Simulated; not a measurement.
Start from Bi₂Te₃ in the Bi2Te3 type structure (space group R-3m, No. 166; a = 4.395 Å, c = 31.384 Å (hexagonal axes)).

Level of theory: r2SCAN+rVV10, no spin-orbit coupling.

One change was made to it. Results:

The band gap becomes zero (base: 0.68 eV); the c/a ratio decreases by 1.0764, from 7.142 to 6.065; the volume per atom falls by 5.23 Å³, from 34.99 Å³ to 29.76 Å³.

Q: What was done to the base?
(A) Bi → As
(B) Te → In

A: B, Te → In. For comparison, the volume per atom in the other runs: Bi → As gives 28.21 Å³; Te → Sn gives 30.42 Å³.

With Bi and Te present, leaving out spin-orbit coupling can change the band edges. Stability against distortions was not tested. In3Bi2 and Sn3Bi2 are hypothetical phases in this structure, while As2Te3 is known in it as the β phase.
